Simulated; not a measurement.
Mg2Si under load (space group R-3m), r2SCAN with spin-orbit coupling, rigid bands. Condition of this run: uniaxial stress along [111] of 2 GPa (compression positive) (the target of the relaxation). Band gap 0.34 eV, N_c = 1.35e19 cm⁻³ and N_v = 1.43e19 cm⁻³ at 300 K, direction-averaged conductivity masses of 0.273 mₑ (electrons) and 0.378 mₑ (holes). Take k_BT = 0.02585 eV.

Question: A film of it is 5 nm thick. Estimate the confinement energies in an infinite well.

Answer: ħ²π²/(2m t²) = 0.376 eV·nm²/(m/mₑ × t²) gives 55.1 meV for electrons and 39.8 meV for holes, so the gap would widen to about 0.43 eV. Finite barriers and nonparabolic bands lower this, and with several valleys or bands the heaviest mass along the normal sets the lowest level, not this average.

Question: What thermal injection velocity √(2k_BT/πm) limits a ballistic channel?

Answer: 1.03e7 cm/s for electrons and 8.75e6 cm/s for holes, a ratio of √(m_h/m_e) = 1.18, for dilute carriers.

Rigid bands with the computed gap; masses take one relaxation time for all states.
